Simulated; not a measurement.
Starting geometry of a relaxation of a model of amorphous In9Ga9Zn9O38Ti, as a machine-learned potential (CHGNet) left it. It is a model cell: composition and starting density were chosen by hand, and all elements were melted together.

```
CELL_PARAMETERS angstrom
      9.41138     0.00000     0.00000
      0.00000     9.41138     0.00000
      0.00000     0.00000     9.41138
ATOMIC_POSITIONS crystal
  In 0.27654 0.54759 0.28514
  In 0.04473 0.75163 0.52310
  In 0.78897 0.89266 0.01899
  In 0.67652 0.09831 0.28190
  In 0.30344 0.18040 0.82585
  In 0.66731 0.52547 0.81242
  In 0.03677 0.17233 0.08245
  In 0.11552 0.89229 0.82814
  In 0.29278 0.52395 0.93627
  Ga 0.79914 0.93415 0.63999
  Ga 0.37830 0.98023 0.08824
  Ga 0.48764 0.31495 0.10135
  Ga 0.57299 0.68289 0.14598
  Ga 0.48243 0.06387 0.58314
  Ga 0.77863 0.25584 0.56944
  Ga 0.98689 0.38577 0.36126
  Ga 0.98728 0.38301 0.75836
  Ga 0.22839 0.35852 0.56228
  Zn 0.44078 0.82910 0.38616
  Zn 0.27124 0.13770 0.35601
  Zn 0.76129 0.39429 0.14973
  Zn 0.95905 0.59356 0.04171
  Zn 0.34812 0.67210 0.62747
  Zn 0.12198 0.82267 0.19849
  Zn 0.56708 0.46995 0.43742
  Zn 0.51433 0.83653 0.81788
  Zn 0.68725 0.17185 0.87868
  O  0.40909 0.80620 0.16727
  O  0.23387 0.74598 0.38852
  O  0.45685 0.86251 0.61417
  O  0.95705 0.84720 0.32718
  O  0.51072 0.17315 0.74836
  O  0.85422 0.23799 0.38619
  O  0.85403 0.23444 0.75031
  O  0.99723 0.81965 0.00832
  O  0.81904 0.11104 0.08106
  O  0.79176 0.75944 0.54605
  O  0.77545 0.60731 0.16421
  O  0.33874 0.94446 0.89421
  O  0.67608 0.42316 0.60433
  O  0.45825 0.04541 0.38025
  O  0.69210 0.07027 0.53287
  O  0.96956 0.37566 0.15023
  O  0.16158 0.61499 0.09843
  O  0.45063 0.59947 0.79777
  O  0.16019 0.70158 0.71375
  O  0.94728 0.58026 0.38796
  O  0.36180 0.49651 0.50365
  O  0.71149 0.95995 0.81561
  O  0.09899 0.11295 0.88222
  O  0.64209 0.36240 0.97185
  O  0.63686 0.72692 0.95546
  O  0.69910 0.87474 0.22695
  O  0.19484 0.38979 0.77290
  O  0.99609 0.94260 0.64195
  O  0.59644 0.32381 0.27524
  O  0.28544 0.16663 0.57542
  O  0.89359 0.52874 0.85062
  O  0.52403 0.11060 0.09173
  O  0.20034 0.03415 0.18245
  O  0.03007 0.37919 0.56466
  O  0.30734 0.30473 0.01945
  O  0.19078 0.33592 0.34033
  O  0.44243 0.52201 0.12699
  O  0.58228 0.66324 0.35715
  Ti 0.80231 0.72421 0.34574
```

Level of theory: PBE, scalar-relativistic without spin-orbit coupling (plane waves to 420 eV, PAW). Sampling: the zone centre alone; Fermi-Dirac width 0.02 eV; no spin polarisation. The cell may change its shape at fixed volume.

Neighbours within In-In 3.12 Å, In-Ga 2.90 Å, In-Zn 2.90 Å, In-O 2.62 Å, In-Ti 3.12 Å, Ga-Ga 2.68 Å, Ga-Zn 2.68 Å, Ga-O 2.36 Å, Ga-Ti 2.90 Å, Zn-Zn 2.68 Å, Zn-O 2.44 Å, Zn-Ti 2.90 Å, O-O 1.58 Å, O-Ti 2.49 Å, Ti-Ti 3.12 Å count as bonded. Two cations that share two anions don't count as bonded, nor two that share one unless they lie closer than In-In 3.04 Å, In-Ga 2.82 Å, In-Zn 2.82 Å, In-Ti 3.04 Å, Ga-Ga 2.61 Å, Ga-Zn 2.61 Å, Ga-Ti 2.82 Å, Zn-Zn 2.61 Å, Zn-Ti 2.82 Å, Ti-Ti 3.04 Å.

Question: What does the relaxation do?

Answer: The energy falls by 10 meV/atom in 10 steps, and the largest force component goes from 0.28 to 0.022 eV/Å. Self-consistency was reached. Stress components of up to 1.3 GPa stay. Mean coordination at one set of cut-offs (metal atoms count anions alone where O, N, F or Cl are present): In 5.33 to 5.33, Ga 4.67 to 4.67, Zn 4.56 to 4.44, O 3.61 to 3.58, Ti 6.00 to 6.00.

Question: Which 12 atoms move most, and how (Å, apart from the cell's own change and a common shift)?

Answer: 
```tsv
atom	dx	dy	dz
O61	0.03	0.25	0.00
O47	0.12	0.05	-0.16
In7	0.01	-0.10	0.10
Zn20	-0.04	-0.07	0.09
Zn27	-0.03	-0.01	-0.12
In2	-0.01	-0.11	0.00
Zn21	0.06	-0.08	-0.04
O55	-0.03	-0.09	0.04
O31	-0.05	0.08	0.02
Zn25	0.05	0.08	0.00
O60	-0.04	-0.02	0.08
O37	-0.07	-0.03	-0.04
```
